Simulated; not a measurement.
## Na3Sb, response to strain

Take Na3Sb (space group P6_3/mmc, No. 194; a = 5.312 Å, c = 9.453 Å) as the base. Axes: x lies along a and z along c of the hexagonal cell.

Strains are applied to the cell and any free atomic positions relax.

The values are results of PBEsol/PAW, no spin-orbit coupling, not measurements.

```tsv
uniaxial strain ε_zz (%)	band gap (eV)
0	0.43
0.75	?
1.5	0.37
2.25	0.34
3	0.31
```

**Question.** Fit E_g = E₀ + Dε (ε in %) to the rows shown and predict the withheld row.

**Answer.** Least squares on the printed values gives E₀ = 0.43 eV, D = -40.0 meV per % of strain (largest residual 0.00 eV); this predicts 0.40 eV, and the run gives 0.40 eV, in agreement.

Spin-orbit coupling, missing from the scalar runs, can matter with Sb. No phonon test of stability was made.
